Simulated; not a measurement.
Consider the following.

```
GaP
1.0
    3.85488     0.00000     0.00000
    0.00000     3.85488     0.00000
    1.92744     1.92744     2.72581
Ga P
1 1
Direct
  0.00000   0.00000   0.00000
  0.75000   0.25000   0.50000
```

Space group of this cell: F-43m, zinc blende. The cell is taken as given.

These are r2SCAN (plane waves, PAW) values and carry that method's errors.

The current runs along the normal of the first two printed vectors; no spin-orbit coupling. Scaled by the factor s: all lengths (ions clamped). Meshes 12×12×12 and 8×8 across the current in all rows.

```csv
s,mean pressure (GPa),slowest mid-gap decay constant κ (1/Å)
0.98,6.1,?
1.00,0.0,0.136
1.02,-4.6,0.112
```

Task: Take the slope of the slowest mid-gap decay constant κ against ln s from the two given rows, extrapolate to s = 0.98, and say what the run there gives.

Result: Slope = (0.112 − 0.136) / ln 1.02 = -1.21 1/Å. The line gives 0.136 + (-1.21) × ln 0.98 = 0.160 1/Å. The run gives 0.152 1/Å, 0.008 1/Å under the line, 35 % of the predicted step.
